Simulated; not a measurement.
**Thickness series in SnSe**

Take SnSe in the GeS type structure (space group Pnma, No. 62; layered, stacked along the Cartesian x axis) as the base.

```
CELL_PARAMETERS angstrom
     11.49228     0.00000     0.00000
      0.00000     4.16900     0.00000
      0.00000     0.00000     4.38457
ATOMIC_POSITIONS crystal
  Sn 0.11791 0.25000 0.09481
  Sn 0.38209 0.75000 0.59481
  Sn 0.88209 0.75000 0.90519
  Sn 0.61791 0.25000 0.40519
  Se 0.85700 0.25000 0.47762
  Se 0.64300 0.75000 0.97762
  Se 0.14300 0.75000 0.52238
  Se 0.35700 0.25000 0.02238
```

Free-standing slabs (2 atom(s) a layer) normal to the stacking axis with 15 Å of vacuum; in-plane cell relaxed.

Calculations: Kohn–Sham DFT with the PBE-D3(BJ) functional, run with PAW and 420 eV plane waves, no SOC, earlier PAW set.

Notes on the quantities. band gap: an upper bound: an edge found on the path is not a true extremum; the base alone; excess energy per area of both faces: slab less bulk energy over the cell's area: twice a surface energy.

```tsv
variant	in-plane lattice parameter a	band gap	excess energy per area of both faces	shortest interatomic distance
base	416.9 pm	0.46 eV	–	276.6 pm
1 layer	360.1 pm	0.74 eV	1.05 J/m²	286.7 pm
2 layers	426.3 pm	1.20 eV	0.55 J/m²	272.5 pm
3 layers	408.4 pm	0.56 eV	0.85 J/m²	269.7 pm
```

Slab and bulk use different k-meshes, which limits the precision of the excess energy. Stability against distortions was not tested. The D3 term's C6 switches between coordination references near this geometry, which can add small steps to energies.
